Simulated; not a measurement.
Given:

Host crystal: C54 TiSi2, a metal or without a clear band gap (PBE).

End structure of Cl on the 1x1 (001) surface of C54 TiSi2 (cut with top plane 2 Si + Ti), one in a 1x1 cell, started at the site 'hollow Si-Si-Ti #2':

```xyz
13
Lattice="4.7827 0.0000 0.0000 -2.3669 4.1559 0.0000 0.0000 0.0000 25.5000" Properties=species:S:1:pos:R:3 pbc="T T T"
Si     2.4303     2.6556     9.5353
Si    -0.0146     1.5003     9.5353
Ti     2.3913     0.0000     9.5595
Si     2.3797     1.4124    11.6837
Si     0.0360     2.7435    11.6837
Ti     0.0000     0.0000    11.6340
Si     1.2077     0.6977    13.8225
Si     1.2094     3.4572    13.8215
Ti    -1.1834     2.0777    13.8532
Si    -1.1876     3.6004    15.9077
Si     3.6044     0.5534    15.9077
Ti     1.2121     2.0769    16.1283
Cl     1.2131     2.0759    18.3684
```

Slab: 13 atoms, 6.4 Å thick at the start under the adsorbate (thin: gaps and levels are the slab's own); k 8x8x1, smearing 0.1 eV, dipole-corrected; 6 atoms held, the rest relaxed; no symmetry held; no spin, no spin-orbit, no U, no dispersion correction. At the end it is bonded to Ti. In PBE it is, or lies within 0.03 eV of, the lowest of the starts that converged.

A negative adsorption energy means that the adsorbate is more stable on the surface than in its reference.

Q: What adsorption energy against ½ Cl2(g) does PBE give?

A: -2.55 eV

Q: Estimate the change of the work function that PBE returns for this input.

A: 2.06 eV

Q: Predict the work function of the top face from PBE.

A: 5.76 eV
